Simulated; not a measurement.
Si3Ru2 (Pbcn, No. 60) was calculated with r²SCAN (PAW).

Numerical settings: plane-wave cutoff 500 eV, 4×6×8 k mesh (along the axes of the cell as run), Fermi–Dirac smearing 0.05 eV, no spin polarisation, scalar-relativistic PAW data made under PBE.

Computed at the level's own relaxed cell.

What does this level give for the equilibrium volume per atom and band gap?


- equilibrium volume per atom: 13.73 Å³/atom
- band gap: 0.66 eV (on the SCF k mesh)

Note: the relaxation could not lower the start's symmetry, so the cell can be a saddle point above a distorted one.

Spin–orbit coupling is not included.

The computed numbers hold no vibrational or temperature effects.
